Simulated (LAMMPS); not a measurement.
Pressure dependence of liquid Si at 2190 K, started from the melt.

Method: classical MD, pair style meam, file library.meam (library.meam-Si), run in LAMMPS.

```json
[
 {"P (GPa)": "0", "state": "liquid", "volume": "20.806 ± 0.009 Å³/atom", "coordination number": "7.23 (counted to 3.34 Å)", "self-diffusion coefficient of Si (not corrected for cell size)": "(7.16 ± 0.05) × 10^-5 cm²/s", "viscosity": "2.2 ± 0.1 mPa s"},
 {"P (GPa)": "2", "state": "liquid", "volume": "19.92 ± 0.01 Å³/atom", "coordination number": "7.66 (counted to 3.34 Å)", "self-diffusion coefficient of Si (not corrected for cell size)": "(6.4 ± 0.2) × 10^-5 cm²/s", "viscosity": "-"},
 {"P (GPa)": "5", "state": "liquid", "volume": "18.996 ± 0.006 Å³/atom", "coordination number": "8.2 (counted to 3.34 Å)", "self-diffusion coefficient of Si (not corrected for cell size)": "(5.6 ± 0.2) × 10^-5 cm²/s", "viscosity": "2.6 ± 0.1 mPa s"}
]
```

Caution: the potential MEAM library.meam-Si is a first-neighbour MEAM set with a 4 Å cutoff, used here without a parameter file and away from the static properties it was fitted to.

Caution: a run this short can hold a crystal over, or a liquid under, the potential's own melting point, which these runs don't give.

Estimate the isothermal bulk modulus at zero pressure. A parabola P(ln V) through the three points gives −dP/d ln V = 38 GPa at zero pressure.

States go by the mean squared displacement: a species diffuses where it passes 1.5 Å², still rises and gives D over 1e-6 cm²/s; a crystal has left its structure where atoms lie 0.35 Å off their sites on average or a cubic box changes its shape by 3 %, or the axial ratios of another lie 8 % off the starting cell's, which the potential's own relaxation can also do.

Errors of D are the spread over four groups of atoms in one short run; a floor of about 5 %, a picked value, is safer.

The ± values are statistical; the model's systematic error is not in them.
